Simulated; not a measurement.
Consider ZnS in the zinc blende structure (space group F-43m, No. 216; a = 5.4435 Å). Axes: x, y, z lie along the cube axes.

The values are results of plane-wave PAW DFT at the PBE level (unnamed code 420 eV), no SOC, earlier PAW set, not measurements.

Base values:

The volume per atom is 20.16 Å³.

Modification: compressive biaxial strain of 1.70 % in the plane normal to [111], as in epitaxy on a mismatched substrate; the out-of-plane cell vector and the atoms relax.

### Question
What does the calculation give for the in-plane stress and volume per atom after the change?

### Answer
The mean in-plane stress (compression positive) is +2.6 GPa; the volume per atom falls by 0.48 Å³, from 20.16 Å³ to 19.68 Å³.

Stability against distortions was not tested.
